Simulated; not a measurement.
# Unnamed-code run on VFe3 (I4mm, 4 atoms in the cell): self-consistent single point

Computed with LDA (PW92), default PAW files made with PBE (plane waves; the unnamed code).

Input:

Unnamed-code input:
```yaml
crystal:
  lattice:
    - [-2.033457, 2.033457, 2.882644]
    - [2.033457, -2.033457, 2.882644]
    - [2.033457, 2.033457, -2.882644]
  atoms:
    - { symbol: V, position: [0.508673, 0.508673, 0.000000], spin: 2.0 }
    - { symbol: Fe, position: [0.750000, 0.250000, 0.500000], spin: 4.0 }
    - { symbol: Fe, position: [0.250000, 0.750000, 0.500000], spin: 4.0 }
    - { symbol: Fe, position: [0.000000, 0.000000, 0.000000], spin: 4.0 }
basis:
  ecutwfc: 30.9 Ry
kpoints:
  mp_grid: { grid: [8, 8, 8] }
hamiltonian:
  xc: lda
  pseudopotentials: { kind: paw }
magnetization:
  spin_polarized: true
scf:
  occupations: { method: gaussian, width: 0.0073 Ry }
output:
  forces: true
  eigenvalues: true
  stress: true
```

Output (repeated stretches shortened):

```
WARN dft: RAYON_NUM_THREADS=1 ignored (pool sized by the plan → 1); use --threads N
Pseudopotentials: kind: paw
Pseudopotential: V, paw, valence charge 13
Pseudopotential: Fe, paw, valence charge 16
Crystal: 4 atoms, lattice volume = 47.678 Å³
Basis set: ecut = 420.4159175005146 eV, 941 PW (Γ)
Bands: 45, of which v1, the nominal top of the filled ones, is band 31 counted from 1 (30 counted from 0)
Symmetry: 8 space group operations
Space group: I4mm (ITA 107), of the structure as read, at distance tolerance 3.6e-5 Å
Magnetic group: BNS 107.227 (UNI 887), of the structure as read, at distance tolerance 3.6e-5 Å
k-points: 59 of 512 (time reversal used)
PAW frozen core: V, regenerated for the run's functional, and the local potential with it
PAW frozen core: Fe, regenerated for the run's functional, and the local potential with it
Initial density: superposition of atomic densities (chi_scale 0.1, normalization cell)
Starting moments: Σ|m| = 14 μB on 4 of 4 sites
Initial wavefunctions: pseudopotential atomic-orbital guess
Eigensolver: davidson
Functional: x = slater, c = lda
SCF iter   1: F=—  HF=-16124.513641 eV  |F-HF|=—  |Δ(HF+E_count)|=         —  Δρ=2.67e-1 (↑2.67e-1 ↓1.44e-1)  dr2=7.08e0  dr2_m=1.77e1  M=5.394 μB ∫|m|=6.091 μB  β_m=0.30  ethr=3.10e-3  ⟨swp⟩=5.3  Hψ=16787  notcnv=0  defer=42
Mixer restart at iter 1: flushing history
all-band conjugate gradients solve this SCF's bands
preconditioner: auto → Kerker (q_TF=auto, 2.843 Å⁻¹)
spin=Collinear: Kerker preconditioning applied to the charge; magnetization (m = ρ↑ − ρ↓) channel mixes plain (no charge-response kernel on spin).
SCF iter   2: F=—  HF=-16120.308569 eV  |F-HF|=—  |Δ(HF+E_count)|=    4.21e0  Δρ=1.57e-1 (↑1.57e-1 ↓1.14e-1)  dr2=1.43e0  dr2_m=7.85e0  M=5.476 μB ∫|m|=6.515 μB  β_m=0.54  ethr=3.10e-3  ⟨swp⟩=2.6  Hψ=9116  notcnv=0  defer=603
SCF iter   3: F=—  HF=-16120.422927 eV  |F-HF|=—  |Δ(HF+E_count)|=   1.14e-1  Δρ=4.69e-2 (↑4.69e-2 ↓3.34e-2)  dr2=2.32e-1  dr2_m=6.16e-1  M=5.120 μB ∫|m|=6.600 μB  β_m=0.56  ethr=2.34e-3  ⟨swp⟩=2.8  Hψ=8877  notcnv=0  defer=603
SCF iter   4: F=—  HF=-16120.559259 eV  |F-HF|=—  |Δ(HF+E_count)|=   1.36e-1  Δρ=1.27e-2 (↑6.29e-3 ↓1.27e-2)  dr2=1.10e-1  dr2_m=1.29e-2  M=5.038 μB ∫|m|=6.734 μB  β_m=0.70  ethr=3.81e-4  ⟨swp⟩=2.2  Hψ=9819  notcnv=0  defer=590
SCF iter   5: F=—  HF=-16120.587444 eV  |F-HF|=—  |Δ(HF+E_count)|=   2.82e-2  Δρ=4.17e-3 (↑4.17e-3 ↓2.35e-3)  dr2=1.52e-2  dr2_m=5.67e-4  M=4.997 μB ∫|m|=6.688 μB  β_m=0.75  ethr=1.80e-4  ⟨swp⟩=2.1  Hψ=7947  notcnv=0  defer=592
SCF iter   6: F=—  HF=-16120.585841 eV  |F-HF|=—  |Δ(HF+E_count)|=   1.60e-3  Δρ=3.11e-3 (↑3.11e-3 ↓1.54e-3)  dr2=6.37e-3  dr2_m=4.41e-4  M=4.997 μB ∫|m|=6.662 μB  β_m=0.65  ethr=2.50e-5  ⟨swp⟩=2.0  Hψ=9983  notcnv=0  defer=592
SCF iter   7: F=—  HF=-16120.584860 eV  |F-HF|=—  |Δ(HF+E_count)|=   9.80e-4  Δρ=1.51e-3 (↑1.51e-3 ↓8.68e-4)  dr2=1.26e-3  dr2_m=1.40e-4  M=5.000 μB ∫|m|=6.661 μB  β_m=0.80  ethr=1.04e-5  ⟨swp⟩=2.0  Hψ=8958  notcnv=0  defer=593
SCF iter   8: F=—  HF=-16120.584866 eV  |F-HF|=—  |Δ(HF+E_count)|=   5.68e-6  Δρ=3.59e-4 (↑1.51e-4 ↓3.59e-4)  dr2=9.10e-5  dr2_m=1.05e-5  M=5.001 μB ∫|m|=6.664 μB  β_m=0.90  ethr=2.06e-6  ⟨swp⟩=2.0  Hψ=6964  notcnv=0  defer=594
SCF iter   9: F=—  HF=-16120.584882 eV  |F-HF|=—  |Δ(HF+E_count)|=   1.57e-5  Δρ=1.36e-4 (↑9.04e-5 ↓1.36e-4)  dr2=2.45e-5  dr2_m=6.11e-7  M=4.999 μB ∫|m|=6.662 μB  β_m=0.92  ethr=1.49e-7  ⟨swp⟩=2.0  Hψ=6851  notcnv=0  defer=592
SCF iter  10: F=—  HF=-16120.584879 eV  |F-HF|=—  |Δ(HF+E_count)|=   2.48e-6  Δρ=5.50e-5 (↑3.02e-5 ↓5.50e-5)  dr2=2.53e-6  dr2_m=1.44e-7  M=4.999 μB ∫|m|=6.662 μB  β_m=0.91  ethr=4.02e-8  ⟨swp⟩=2.1  Hψ=7384  notcnv=0  defer=592
SCF iter  11: F=—  HF=-16120.584880 eV  |F-HF|=—  |Δ(HF+E_count)|=   8.36e-7  Δρ=4.56e-5 (↑4.56e-5 ↓3.44e-5)  dr2=1.89e-6  dr2_m=3.28e-8  M=4.999 μB ∫|m|=6.662 μB  β_m=0.85  ethr=4.15e-9  ⟨swp⟩=2.4  Hψ=8021  notcnv=0  defer=592
SCF iter  12: F=—  HF=-16120.584880 eV  |F-HF|=—  |Δ(HF+E_count)|=   1.38e-7  Δρ=8.82e-6 (↑7.70e-6 ↓8.82e-6)  dr2=8.52e-8  dr2_m=4.03e-9  M=4.999 μB ∫|m|=6.662 μB  β_m=0.91  ethr=3.10e-9  ⟨swp⟩=2.1  Hψ=7085  notcnv=0  defer=593
SCF iter  13: F=-16120.584880 eV  HF=-16120.584880 eV  |F-HF|=4.75e-8  |Δ(HF+E_count)|=   1.19e-8  Δρ=5.15e-6 (↑3.41e-6 ↓5.15e-6)  dr2=4.83e-8  dr2_m=6.17e-10  M=4.999 μB ∫|m|=6.662 μB  ethr=1.40e-10  ⟨swp⟩=7.2  Hψ=22233  notcnv=0
SCF 1 converged in 13 iterations: F = -16120.584880 eV  dr2 = 4.83e-8
WARN: the starting moments were not kept: 1 of 4 ended reversed and 3 kept their direction, counting a site from 0.1 μB …
SCF converged after 13 iterations
Magnetization: 4.9995 μB (32.9997 up, 28.0003 down)
Absolute magnetization: 6.6622 μB (∫|ρ↑−ρ↓|, with the PAW one-centre terms)
Spin contamination: 0.3747 ħ² per cell (⟨S²⟩ above its minimum at these occupations)
Per-site moments (μB) at R_I (Å): [(-0.6092497292857928, 1.016351597002611), (1.6655963299919265, 1.016351597002611), (1.6655963299919263, 1.016351597002611), (2.44724791920866, 1.0281397191288646)]
Free energy (F): -16120.584880 eV
Harris-Foulkes:  -16120.584880 eV  (|F-HF|=4.75e-8)
Internal energy: -16120.570875 eV  (E = F + TS)
E sigma→0 (E₀):  -16120.577878 eV
Entropy (-TS):   -0.014005 eV (-3.501 meV/atom)
Fermi energy:    17.831146 eV
--- Per-component energies (eV) ---
  E_band       = -803.570565
  E_kinetic    = 1389.514101
  E_local      = -7250.464060  (includes V_loc(G=0)·N_el)
  E_nonlocal   = 621.864821
  E_hartree    = 3073.061288
  E_xc         = -481.190054
  E_vxc        = -620.255515  (∫ρ·V_xc dr)
  E_paw        = -4975.724065  (= ΣΔE_a)
  E_vpaw       = -1090.359332  (= ΣTr[D̂ρ^β])
  E_aug_tail   = 0.002712  (compensation charges beyond the density's cutoff)
  E_ewald      = -8499.186374
  E_core_change = 1.550757  (= ΣΔE_core)
  E_smearing   = -0.014005  (= −TS)
  E_closure    = 0.000000  (closes the sum)
  Σ components = -16120.584880   (vs F -16120.584880, Δ=0.00e0)
--- Forces (eV/Å), atoms counted from 1 ---
  atom   1  V     -0.00000000     0.00000000    -0.32807876
  atom   2  Fe     0.00000000     0.00000000     0.09689635
  atom   3  Fe    -0.00000000     0.00000000     0.09689635
  atom   4  Fe     0.00000000    -0.00000000     0.13426083
  max |Σ_I F_I| component: 2.52e-5 eV/Å
--- Stress (GPa, compression-positive) ---
      -21.070334       0.000000       0.000000
        0.000000     -21.070334       0.000000
        0.000000       0.000000     -21.285454
  P = ⅓ Tr σ = -21.1420 GPa (-211.420 kbar)
  The stress holds the Pulay correction. Without it, at fixed plane waves, as pw.x and ABINIT print it: P = -21.2957 GPa
--- Band table (eV; the first three rows and the last of 118) ---
  k-point 0 ↑: bands = ["-69.7899", "-69.2838", "-69.2736", "-45.6549", "-36.2252", "-36.2234", "-36.2234", "-35.7421", "-35.7421", "-35.7412", "-35.6801", "-35.6790", "-35.6790", "-19.8271", "-19.8259", "-19.8259", "9.5479", "13.1846", "13.1861", [...]
  k-point 1 ↑: bands = ["-69.7894", "-69.2836", "-69.2743", "-45.6551", "-36.2277", "-36.2260", "-36.2214", "-35.7394", "-35.7386", "-35.7337", "-35.6890", "-35.6804", "-35.6793", "-19.8281", "-19.8269", "-19.8259", "9.8680", "13.3234", "13.3277", [...]
  k-point 2 ↑: bands = ["-69.7881", "-69.2831", "-69.2758", "-45.6555", "-36.2339", "-36.2323", "-36.2165", "-35.7321", "-35.7308", "-35.7140", "-35.7130", "-35.6825", "-35.6811", "-19.8325", "-19.8268", "-19.8258", "10.7748", "13.6453", "13.7202", [...]
  k-point 58 ↓: bands = ["-67.3955", "-67.3903", "-67.0365", "-46.2592", "-33.9740", "-33.9740", "-33.9258", "-33.8607", "-33.8607", "-33.8558", "-33.5467", "-33.4978", "-33.4978", "-20.4304", "-20.4175", "-20.4175", "13.4420", "13.7061", "13.7399", [...]
```

The run converged in 13 iterations.

The starting cell comes from a database of computed structures (which also holds hypothetical and non-ambient phases and stackings), without a prior relaxation at this level. Its lattice was rescaled by up to half a per cent. One atom was moved a little off its site on purpose. The magnetic order is the one reached from the typed start; others were not searched systematically. The program warned that a starting moment was not kept. With a pressure of about -21 GPa the cell is away from its equilibrium volume at this level. The unnamed code's pressure includes its estimate of the finite-basis (Pulay) stress.

Cost on one core of a shared machine: roughly 40 s.
